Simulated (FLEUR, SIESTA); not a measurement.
A SIESTA input for a self-consistent single point of AlB₂ (P6/mmm, 3 atoms in the cell) (DFT, GGA PBE, numerical atomic orbitals DZP, PseudoDojo PBE standard norm-conserving potentials (rewritten from UPF to PSML)):

```
# files in the folder: Al.psml B.psml (PseudoDojo PBE standard)
SystemName  AlB2
SystemLabel AlB2

NumberOfAtoms                3
NumberOfSpecies              2
%block ChemicalSpeciesLabel
  1 13 Al
  2 5 B
%endblock ChemicalSpeciesLabel
LatticeConstant              1.0 Ang
%block LatticeVectors
     1.515987000   -2.625766000    0.000000000
     1.515987000    2.625766000    0.000000000
     0.000000000    0.000000000    3.283798000
%endblock LatticeVectors
AtomicCoordinatesFormat      Bohr
%block AtomicCoordinatesAndAtomicSpecies
     0.000000000    0.000000000    0.000000000  1
     2.864800238    1.653992902    3.102739434  2
     2.864800238   -1.653992902    3.102739434  2
%endblock AtomicCoordinatesAndAtomicSpecies

XC.functional                GGA
XC.authors                   PBE
PAO.BasisSize                DZP
PAO.EnergyShift              0.01 Ry
MeshCutoff                   300 Ry
%block kgrid.MonkhorstPack
   16   0   0  0.0
    0  16   0  0.0
    0   0  13  0.0
%endblock kgrid.MonkhorstPack
OccupationFunction           MP
OccupationMPOrder            0
ElectronicTemperature        136.0 meV

MaxSCFIterations             150
SCF.Mixer.Method             Pulay
SCF.Mixer.Weight             0.2
SCF.Mixer.History            8
SCF.DM.Tolerance             1.0E-05
Diag.ParallelOverK           true
WriteForces                  true
Charge.Mulliken              end
```

Write the same calculation as an input for FLEUR.

This is the input that was run; spellings and numerical settings could be chosen otherwise.

Input of the input generator:

```
AlB2 crystal
&input film=f /
0.5000000000 -0.8660254038 0.0000000000
0.5000000000 0.8660254038 0.0000000000
0.0000000000 0.0000000000 1.0830562259
5.7295999232
1.0 1.0 1.0

3
13 -0.0000000000 -0.0000000000 -0.0000000000
5 0.3333333333 0.6666666667 0.5000000000
5 0.6666666667 0.3333333333 0.5000000000

&comp jspins=1 /
&kpt div1=16 div2=16 div3=13 gamma=t /
&end /
```

```xml
<?xml version="1.0" encoding="UTF-8" standalone="no"?>
<fleurInput fleurInputVersion="0.39">
   <comment>
      AlB2 crystal                                                                                        
   </comment>
   <calculationSetup>
      <cutoffs Kmax="3.9" Gmax="13.7" GmaxXC="13.7" numbands="0"/>
      <scfLoop itmax="60" minDistance="0.00001" maxIterBroyd="15" imix="Anderson" alpha="0.05" precondParam="0.0" spinf="2.0"/>
      <coreElectrons ctail="T" frcor="F" kcrel="0" coretail_lmax="0"/>
      <xcFunctional name="pbe" relativisticCorrections="F"/>
      <magnetism jspins="1"/>
      <soc l_soc="F" theta="0.0" phi="0.0" spav="F"/>
      <expertModes spex="0" secvar="F"/>
      <geometryOptimization l_f="T" forcealpha="1.0" forcemix="BFGS" epsdisp="0.00001" epsforce="0.00001"/>
      <ldaU l_linMix="F" mixParam="0.05" spinf="1.0"/>
   </calculationSetup>
   <cell>
      <bzIntegration valenceElectrons="9.0" mode="gauss" fermiSmearingEnergy="0.00499791">
         <kPointListSelection listName="default-1"/>
         <!-- k-points included here -->
         <xi:include xmlns:xi="http://www.w3.org/2001/XInclude" href="kpts.xml"> </xi:include>
      </bzIntegration>
      <!-- symmetry operations included here -->
      <xi:include xmlns:xi="http://www.w3.org/2001/XInclude" href="sym.xml"> </xi:include>
      <bulkLattice scale="1.0">
         <bravaisMatrix>
            <row-1>    2.8647999616000002    -4.9619790871017297     0.0000000000000000</row-1>
            <row-2>    2.8647999616000002     4.9619790871017297     0.0000000000000000</row-2>
            <row-3>    0.0000000000000000     0.0000000000000000     6.2054788687379228</row-3>
         </bravaisMatrix>
      </bulkLattice>
   </cell>
   <atomSpecies>
      <species name="Aluminum (Al)" element="Al" atomicNumber="13">
         <mtSphere radius="2.68" gridPoints="925" logIncrement="0.013"/>
         <atomicCutoffs lmax="10" lnonsphr="8"/>
         <electronConfig flipSpins="F">
            <coreConfig>(1s1/2) (2s1/2) (2p1/2) (2p3/2)</coreConfig>
            <valenceConfig>(3s1/2) (3p1/2) (3p3/2)</valenceConfig>
            <stateOccupation state="(3p1/2)" spinUp="0.1666666666667" spinDown="0.1666666666667"/>
            <stateOccupation state="(3p3/2)" spinUp="0.3333333333333" spinDown="0.3333333333333"/>
         </electronConfig>
         <energyParameters s="3" p="3" d="3" f="4"/>
      </species>
      <species name="Boron (B)" element="B" atomicNumber="5">
         <mtSphere radius="1.54" gridPoints="533" logIncrement="0.019"/>
         <atomicCutoffs lmax="6" lnonsphr="4"/>
         <electronConfig flipSpins="F">
            <coreConfig>(1s1/2)</coreConfig>
            <valenceConfig>(2s1/2) (2p1/2) (2p3/2)</valenceConfig>
            <stateOccupation state="(2p1/2)" spinUp="0.1666666666667" spinDown="0.1666666666667"/>
            <stateOccupation state="(2p3/2)" spinUp="0.3333333333333" spinDown="0.3333333333333"/>
         </electronConfig>
         <energyParameters s="2" p="2" d="3" f="4"/>
      </species>
   </atomSpecies>
   <atomGroups>
      <atomGroup species="Aluminum (Al)">
         <relPos label="                   1">.0000000000 .0000000000 .0000000000</relPos>
         <force calculate="T" relaxXYZ="TTT"/>
      </atomGroup>
      <atomGroup species="Boron (B)">
         <relPos label="                   2">1.000/3.000 -1.000/3.000 1.000/2.000</relPos>
         <relPos label="                   3">-1.000/3.000 1.000/3.000 1.000/2.000</relPos>
         <force calculate="T" relaxXYZ="TTT"/>
      </atomGroup>
   </atomGroups>
   <output dos="F" band="F" slice="F">
      <checks vchk="F" cdinf="F"/>
      <bandDOS minEnergy="-.5*Htr" maxEnergy="0.5*Htr" sigma="0.015" storeEVData="T"/>
      <vacuumDOS vacdos="F" integ="F" star="F" nstars="0" locx1="0.0" locy1="0.0" locx2="0.0" locy2="0.0" nstm="0" tworkf="0.0"/>
      <unfoldingBand unfoldBand="F" supercellX="1" supercellY="1" supercellZ="1"/>
      <plotting iplot="0" polar="F">
         <plot TwoD="T" vec1="  1.0  0.0  0.0" vec2="  0.0  1.0  0.0" vec3="  0.0  0.0  1.0" zero="  0.0  0.0  0.0" file="plot"/>
      </plotting>
      <chargeDensitySlicing numkpt="0" minEigenval="0.0" maxEigenval="0.0" nnne="0" pallst="F"/>
      <specialOutput eonly="F"/>
      <magneticCircularDichroism mcd="F" energyLo="-10.0" energyUp="0.0"/>
   </output>
  <!-- We include the file relax.xml here to enable relaxations (see documentation) -->
  <xi:include xmlns:xi="http://www.w3.org/2001/XInclude" href="relax.xml"> <xi:fallback/> </xi:include>
</fleurInput>
```

Basis settings and potentials, where a program has them, do not carry over. This input uses DFT, PBE, all-electron FLAPW (FLEUR), scalar-relativistic valence.

The starting cell has typed, rounded lattice constants, without a prior relaxation at this level. Its lattice was rescaled by a random factor within 2.5 % of one.
